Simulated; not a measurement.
AlV4C3 (space group P6_3/mmc, No. 194; a cell from a computed database, its experimental status unchecked)

```xyz
16
Lattice="2.8907 0.0000 0.0000 -1.4453 2.5034 0.0000 0.0000 0.0000 22.5737" Properties=species:S:1:pos:R:3 pbc="T T T"
Al     0.0000     1.6689     5.6434
Al     1.4453     0.8345    16.9303
V      0.0000     0.0000    19.0879
V      0.0000     0.0000     3.4858
V      0.0000     0.0000     7.8011
V      0.0000     0.0000    14.7726
V      1.4453     0.8345    21.3466
V      0.0000     1.6689     1.2271
V      0.0000     1.6689    10.0598
V      1.4453     0.8345    12.5140
C      1.4453     0.8345     8.8588
C      0.0000     1.6689    13.7149
C      0.0000     1.6689    20.1457
C      1.4453     0.8345     2.4281
C      0.0000     0.0000    11.2869
C      0.0000     0.0000     0.0000
```

Calculations: PBEsol, PAW, 420 eV (without spin-orbit coupling). Settings: 15×15×2 k-points, 0.05 eV Fermi–Dirac smearing.

```json
{
 "volume_per_atom": "10.21 Å³",
 "density": "5.42 g/cm³",
 "band_gap": "zero",
 "total_energy": "-1601.315 eV/atom (σ→0; compares only within this code and set-up)"
}
```

No phonon test of stability was made. Starting moments died away, wholly or in part, for the base; another magnetic solution may exist. The final runs are not spin-polarised.
